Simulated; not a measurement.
**Response to strain in InP**

The reference is InP in the zinc blende structure (space group F-43m, No. 216).

```yaml
crystal:
  lattice:
    - [0.00000, 2.95348, 2.95348]
    - [2.95348, 0.00000, 2.95348]
    - [2.95348, 2.95348, 0.00000]
  atoms:
    - { symbol: In, position: [0.00000, 0.00000, 0.00000] }
    - { symbol: P, position: [0.25000, 0.25000, 0.25000] }
```

Cartesian axes are those of the cell as printed.

Strains are applied to the cell and any free atomic positions relax; under biaxial strain the out-of-plane vector relaxes too.

Calculations: Kohn–Sham DFT with the r2SCAN functional, run with PAW and 500 eV plane waves, spin-orbit coupling left out.

Candidates:
(a) biaxial strain −0.42 %, plane normal [111], relaxed out of plane
(b) biaxial strain −2.08 %, plane normal [111], relaxed out of plane
(c) biaxial strain −1.67 %, plane normal [111], relaxed out of plane
(d) biaxial strain −2.50 %, plane normal [111], relaxed out of plane

**Question.** Order them by out-of-plane strain, lowest first.

**Answer.** (a) biaxial strain −0.42 %, plane normal [111], relaxed out of plane (+0.24 %), (c) biaxial strain −1.67 %, plane normal [111], relaxed out of plane (+0.99 %), (b) biaxial strain −2.08 %, plane normal [111], relaxed out of plane (+1.25 %), (d) biaxial strain −2.50 %, plane normal [111], relaxed out of plane (+1.51 %)

No phonon test of stability was made.
